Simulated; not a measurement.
Response to strain in TlCl

Consider TlCl in the CsCl type structure (space group Pm-3m, No. 221; a = 3.769 Å).

Strains are applied to the cell and any free atomic positions relax.

Level of theory: PBEsol (PAW; 420 eV plane waves; without spin-orbit coupling).

```tsv
isotropic strain (%)	band gap (eV)
-3	1.52
-1.5	1.66
-1	1.71
-0.5	?
0	1.79
0.5	1.84
1.5	1.92
2	1.95
3	2.03
```

### Question
Fit E_g = E₀ + Dε (ε in %) to the rows shown and predict the withheld row.

### Answer
Least squares on the printed values gives E₀ = 1.79 eV, D = 84.7 meV per % of strain (largest residual 0.01 eV); this predicts 1.74 eV, and the run gives 1.75 eV, in agreement.

Spin-orbit coupling, missing from the scalar runs, can matter with Tl. Semilocal Kohn–Sham gaps tend to fall short of experiment. Whether these cells are dynamically stable was not tested.
